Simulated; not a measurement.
Worked example: self-consistent single point of AlGaN₂ (P-4m2, 4 atoms in the cell) in the unnamed code.

Method: HSE06, default PAW files made with PBE (plane waves; the unnamed code).

```
AlGaN2
1.0
    3.21501     0.00000     0.00000
    0.00000     3.21501     0.00000
    0.00000     0.00000     4.52824
Al Ga N
1 1 2
Cartesian
  1.60750   1.60750   2.26412
  0.00000   0.00000   0.00000
  1.60750   0.00000   3.34302
  0.00000   1.60750   1.18522
```

Reference input (self-consistent single point, DFT, HSE06, plane waves, default PAW files made with PBE): basis.ecutwfc = 30.9 Ry; kpoints.mp_grid.grid = 5 5 4; hamiltonian.xc = hse06; hamiltonian.pseudopotentials = {kind: paw} (the program's default PAW files); scf.occupations.method = fermi_dirac; scf.occupations.width = 0.0037 Ry. This run's input differs from it in these lines:

Unnamed-code input:
```diff
@@ -11,3 +11,3 @@
 basis:
-  ecutwfc: 30.9 Ry
+  ecutwfc: 27.9 Ry
 kpoints:
```

Output (repeated stretches shortened):

```
   [... inner SCF lines left out ...]
SCF 1 stopped early in 2 iterations: F = -5092.011987 eV  dr2 = 1.09e-4
Functional: x = pbe(κ = 0.804, μ = 0.2195149727645171) + 0.25 (exact − pbe) at short range (hse, ω = 0.20786987370883472 Å⁻¹), c = pbe(β = 0.06672455060314922); HSE06 as pw.x's `hse` composes it (authors' and Libxc's form: `xc: wpbeh`)
Exchange kernel: α = 0.2500, screened, ω = 0.2079 Å⁻¹, Wigner–Seitz truncation, v(0) = 1037.6801 eV·Å³, q-mesh 5×5×4, nearest image of the exchange supercell L = 16.08 Å, pair-density grid 18×18×24, without the augmentation charges, whose exchange [...]
SCF 2 stopped early in 6 iterations: F = -5092.861539 eV  dr2 = 3.13e-6
hybrid outer 1: dexx = +1.244e-2 eV, tail = 3.73e-5 eV
Exchange kernel: α = 0.2500, screened, ω = 0.2079 Å⁻¹, Wigner–Seitz truncation, v(0) = 1037.6801 eV·Å³, q-mesh 5×5×4, nearest image of the exchange supercell L = 16.08 Å, pair-density grid 18×18×24, without the augmentation charges, whose exchange [...]
SCF 3 converged in 4 iterations: F = -5092.861294 eV  dr2 = 5.63e-9
hybrid outer 2: dexx = +5.192e-7 eV, tail = 2.61e-8 eV, Δε = 2.73e-3 eV (about 8.80e-5 eV left of the loop's levels), ΔF = 1.38e-3 eV/Å (tail 4.71e-4)
hybrid SCF converged: 2 outer / 10 inner (+2 warm-up), last move |dexx| = 5.19e-7 eV, tail = 2.61e-8 eV
Stability not checked (fock_operator)
Free energy (F): -5092.861294 eV
Frozen-core exchange: fock
Internal energy: -5092.861294 eV  (E = F + TS)
E sigma→0 (E₀):  -5092.861294 eV
Fermi energy:    8.507250 eV
--- Forces (eV/Å), atoms counted from 1 ---
  atom   1  Al    -0.00000000     0.00000000     0.00000000
  atom   2  Ga    -0.00000000     0.00000000     0.00000000
  atom   3  N      0.00000000    -0.00000000     0.11677910
  atom   4  N      0.00000000     0.00000000    -0.11677910
--- Stress (GPa, compression-positive) ---
      -13.014968       0.000000       0.000000
        0.000000     -13.014968      -0.000000
        0.000000      -0.000000     -13.006879
  P = ⅓ Tr σ = -13.0123 GPa (-130.123 kbar)
  The stress holds the Pulay correction. Without it, at fixed plane waves, as pw.x and ABINIT print it: P = -14.4907 GPa
```

The run converged, with 12 iterations in all over 3 SCF loops. Against the reference run the free energy rises by 9.5 meV/atom, the pressure hardly changes (-13.00 to -13.01 GPa), the largest force hardly changes (0.120 to 0.117 eV/Å) and the gap on the mesh moves little (3.577 to 3.575 eV).

The starting cell comes from a database of computed structures (which also holds hypothetical and non-ambient phases and stackings), without a prior relaxation at this level. Its lattice was rescaled by a random factor within 2.5 % of one. The unnamed code's pressure includes its estimate of the finite-basis (Pulay) stress. Without the estimate this run gives -14.49 GPa. The cutoff lies below the one recommended for these files.

Cost on one core of a shared machine: roughly 30 s.
